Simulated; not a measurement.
**Hypothetical rock salt BeS: pressure series**

Start from BeS in the rock salt structure (space group Fm-3m, No. 225; a = 4.6293 Å; a hypothetical phase, not in the database extracts checked).

Cell and atoms are relaxed at each pressure.

Computed with plane-wave PAW DFT at the PBE level (unnamed code 420 eV), without spin-orbit coupling.

| case | electron mass | band gap | shortest interatomic distance |
|---|---|---|---|
| base | 0.97 mₑ along k, 0.29 mₑ across (at X) | 0.97 eV | 231.5 pm |
| pressure −2 GPa | 0.94 mₑ along k, 0.29 mₑ across (at X) | 0.96 eV | 233.0 pm |
| pressure −1 GPa | 0.96 mₑ along k, 0.29 mₑ across (at X) | 0.97 eV | 232.2 pm |
| pressure 0.3 GPa | 0.97 mₑ along k, 0.29 mₑ across (at X) | 0.97 eV | 231.3 pm |
| pressure 0.7 GPa | 0.98 mₑ along k, 0.29 mₑ across (at X) | 0.97 eV | 231.0 pm |
| pressure 1.5 GPa | 0.99 mₑ along k, 0.29 mₑ across (at X) | 0.98 eV | 230.4 pm |
| pressure 3 GPa | 1.0 mₑ along k, 0.29 mₑ across (at X) | 0.98 eV | 229.4 pm |
| pressure 5 GPa | 1.0 mₑ along k, 0.29 mₑ across (at X) | 0.99 eV | 228.2 pm |
| pressure 7.5 GPa | 1.1 mₑ along k, 0.30 mₑ across (at X) | 1.00 eV | 226.7 pm |
| pressure 10 GPa | 1.1 mₑ along k, 0.30 mₑ across | 1.00 eV | 225.4 pm |

Load acts through the strain it causes; cell and atoms are relaxed under it. Effective masses come from finite differences of ±0.01 Å⁻¹. Along k means along the line from Γ to the band edge. Stability against distortions was not tested. No other phases were tried under pressure.
